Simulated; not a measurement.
The parent structure is AlSb in the zinc blende structure (space group F-43m, No. 216; a = 6.226 Å).

Levels (PAW): PBE (420 eV, scalar-relativistic without spin-orbit coupling); r2SCAN (500 eV, scalar-relativistic without spin-orbit coupling); HSE06 (420 eV, no SOC); PBE+SOC (420 eV, with spin-orbit coupling).

One geometry, relaxed with PBE, under each level:

Notes on the quantities. hole mass: degenerate bands, along [100].

The valence-band top lists the three highest levels at Γ (Kramers pairs under SOC), from the VBM.

```json
[
 {"level": "PBE", "band gap": "1.24 eV", "lowest conduction level above the VBM at special points": "L 1.24 eV; Γ 1.28 eV; X 1.30 eV; U 1.73 eV", "valence-band top at Γ": "0.00, 0.00, 0.00 eV", "electron mass": "1.6 mₑ along k, 0.11 mₑ across (at L)", "hole mass": "0.077, 0.37, 0.37 mₑ (at Γ)", "pressure": "-0.01 GPa"},
 {"level": "r2SCAN", "band gap": "1.53 eV", "lowest conduction level above the VBM at special points": "L 1.62 eV; Γ 1.84 eV; X 1.56 eV; U 2.01 eV", "valence-band top at Γ": "–", "electron mass": "1.0 mₑ along k, 0.22 mₑ across (off the special points)", "hole mass": "0.099, 0.35, 0.35 mₑ (at Γ)", "pressure": "-1.23 GPa"},
 {"level": "HSE06", "band gap": "1.84 eV", "lowest conduction level above the VBM at special points": "L 1.86 eV; Γ 2.04 eV; X 1.84 eV", "valence-band top at Γ": "–", "electron mass": "–", "hole mass": "–", "pressure": "–"},
 {"level": "PBE+SOC", "band gap": "1.03 eV", "lowest conduction level above the VBM at special points": "L 1.03 eV; Γ 1.07 eV; X 1.09 eV; U 1.52 eV", "valence-band top at Γ": "0.00, 0.00, -0.66 eV", "electron mass": "1.6 mₑ along k, 0.11 mₑ across (at L)", "hole mass": "0.087, 0.34 mₑ (at Γ)", "pressure": "-0.01 GPa"}
]
```

Single points use the geometry relaxed with PBE. Their cutoffs differ, which shifts pressures a little. HSE06 gaps are upper bounds (no full band path). Differences between runs with and without spin-orbit coupling are approximate. Spin-orbit coupling, missing from the scalar runs, can matter with Sb. Masses are band curvatures over ±0.01 Å⁻¹ around the edge. Along k means along the line from Γ to the band edge. Stability against distortions was not tested.
